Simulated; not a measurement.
Take PbTe in the rock salt structure (space group Fm-3m, No. 225) as the base.

```
CELL_PARAMETERS angstrom
      0.00000     3.28484     3.28484
      3.28484     0.00000     3.28484
      3.28484     3.28484     0.00000
ATOMIC_POSITIONS crystal
  Te 0.00000 0.00000 0.00000
  Pb 0.50000 0.50000 0.50000
```

Cartesian axes are those of the cell as printed.

Method: PBE (PAW, without spin-orbit coupling).

For the base:

The valley order is L along ⟨111⟩ 0.83 eV; a point along ⟨110⟩, about 0.5 Å⁻¹ from Γ 1.36 eV; a point along ⟨100⟩, about 0.3 Å⁻¹ from Γ 1.81 eV.

Perturbation: a pure shear with ε_yz = ε_zy = -0.0185, atoms relaxed at fixed cell.

Task: Estimate the effect on the stress, energy relative to the base and valley order.

Result: The stress (xx, yy, zz, yz, xz, xy; compression positive) amounts to (-0.02, 0.00, 0.00, 0.52, 0.00, 0.00) GPa; the energy rises by 2.1 meV/atom; the valley order (the lowest conduction-band minima on the path, energy above the VBM, named in the base's zone) goes from L along ⟨111⟩ 0.83 eV; a point along ⟨110⟩, about 0.5 Å⁻¹ from Γ 1.36 eV; a point along ⟨100⟩, about 0.3 Å⁻¹ from Γ 1.81 eV to L along [1-1-1] 0.65 eV; L along [1-11] 0.82 eV; a point along [011], about 0.5 Å⁻¹ from Γ 1.15 eV; a point along [01-1], about 0.6 Å⁻¹ from Γ 1.42 eV.

Spin-orbit coupling, missing from the scalar runs, can matter with Pb and Te. The levels and masses belong to the bands next to the band gap. The cells carry an imposed strain or load. No phonon test of stability was made.
